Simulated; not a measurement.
**CsPbBr3: tensor shear ε_xy = +1.00 %**

Take CsPbBr3 in the cubic perovskite structure (space group Pm-3m, No. 221; a = 6.003 Å) as the base. Axes: x, y, z lie along the cube axes.

Now apply this change: a pure shear with ε_xy = ε_yx = 0.0100; the atoms relax in the strained cell.

Calculations: PBE (PAW, without spin-orbit coupling). Settings: 6×6×6 k-points, 0.05 eV Fermi–Dirac smearing.

The volume per atom stays 43.26 Å³ and the space group goes from Pm-3m (No. 221) to Cmmm (No. 65). The energy hardly moves and the pressure (mean of the normal stresses, compression positive) remains 0.00 GPa. The band gap shrinks by 0.03 eV, from 1.78 eV to 1.75 eV and the gap character comes out as direct at T. The valley order (the lowest conduction-band minima on the path, energy above the VBM, named in the base's zone) goes from R along ⟨111⟩ 1.78 eV to R along [111] 1.75 eV; M along [101] 2.27 eV and the stress (xx, yy, zz, yz, xz, xy; compression positive) comes out as (0.00, 0.00, 0.00, 0.00, 0.00, -0.09) GPa.

Cost of the whole job for the changed cell (relaxation, final SCF and bands): roughly 90 core-seconds.

Spin-orbit coupling, missing from the scalar runs, can matter with Pb. Whether these cells are dynamically stable was not tested. Many cubic perovskites are stable only at high temperature; tilts and polar distortions were not tested. This is not the structure that CsPbBr3 has at room temperature and ambient pressure. k-point labels follow each cell's own Brillouin zone.
